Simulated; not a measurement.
Take P (space group Cmce, No. 64; layered, stacked along the Cartesian y axis; relaxed with 0.1 eV smearing) as the base.

```
P
1.0
    1.67535    -4.94397     0.00000
    1.67535     4.94397     0.00000
    0.00000     0.00000     3.81950
P
4
Direct
  0.88865   0.11135   0.05634
  0.11135   0.88865   0.94366
  0.38865   0.61135   0.44366
  0.61135   0.38865   0.55634
```

Cartesian axes are those of the cell as printed.

Method: PBEsol-D3(BJ) (PAW, no SOC). This is the black phosphorus structure, but at this level it relaxes to a cell that is much too dense, with a far too short armchair axis (z), and is metallic, whereas real black phosphorus is a semiconductor at ambient pressure. The response to strain below is that of this collapsed cell.

Now apply this change: tensile biaxial strain of 3.72 % in the plane normal to [001], as in epitaxy on a mismatched substrate; the out-of-plane cell vector and the atoms relax.

Question: How does this affect the ratio −ε⊥/ε∥?

Answer: The ratio −ε⊥/ε∥ comes out as 0.70.

Whether these cells are dynamically stable was not tested.
